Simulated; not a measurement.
**Element substitutions in CuI**

Start from CuI in the zinc blende structure (space group F-43m, No. 216; a = 5.939 Å).

Each row replaces one element on all its sites; cell and atoms are relaxed.

All numbers come from PBEsol (plane waves to 420 eV, PAW, no spin-orbit coupling).

```
change     density  shortest interatomic distance
------  ----------  -----------------------------
base    6.04 g/cm³                        2.572 Å
I → Te  6.55 g/cm³                        2.505 Å
I → Sb         ___                            ___
Cu → B  3.89 g/cm³                        2.673 Å
```

Question: Complete the table.

Answer: 
- I → Sb, density: 6.44 g/cm³
- I → Sb, shortest interatomic distance: 2.494 Å

No phonon test of stability was made. As relaxed here, CuTe, CuSb and BI are hypothetical phases, not in the database extracts checked. The final runs are not spin-polarised. An odd electron count without spin: CuTe.

The program is an electronic-structure code.
